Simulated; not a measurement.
F on the 1x1 (110) surface of NiAl (cut with top plane Al + Ni), one in a 1x1 cell, energies for each (11.8 Å²). Energies are against ½ F2(g), without zero-point or thermal terms; each row is named by its start.

Host crystal: NiAl, a metal or without a clear band gap (PBE).

Method: PBE (plane waves to 420 eV, PAW).

Set-up: 9 atoms, 6.3 Å thick at the start under the adsorbate (thin: gaps and levels are the slab's own); mesh 10x8x1; 0.1 eV smearing; dipole correction on; 4 atoms held, the rest relaxed; each run with such symmetry as its start has; no spin (magnetic order not tried), no spin-orbit, no U, no dispersion correction.

A negative adsorption energy means that the adsorbate is more stable on the surface than in its reference. Starts that drift may end in the same place. Heights count from the host atoms within 0.3 Å of the top one.

```csv
starting site,E_ads (eV),height (Å),nearest host atom (Å),bonded to,Δ work function (eV),lateral drift (Å)
top Al,?,1.67,Al 1.67,Al,3.10,0.0
top Ni,?,?,Ni 1.84,Ni,2.65,0.0
hollow Al-Al-Ni,-3.59,1.27,Al 1.93,2 Al,0.56,0.5
hollow Al-Ni-Ni,-3.45,1.47,Al 1.71,Al,1.94,0.8
```

### Question
Complete the blanks.

### Answer

- top Al, E_ads (eV): -3.40
- top Ni, E_ads (eV): -2.17
- top Ni, height (Å): 1.78
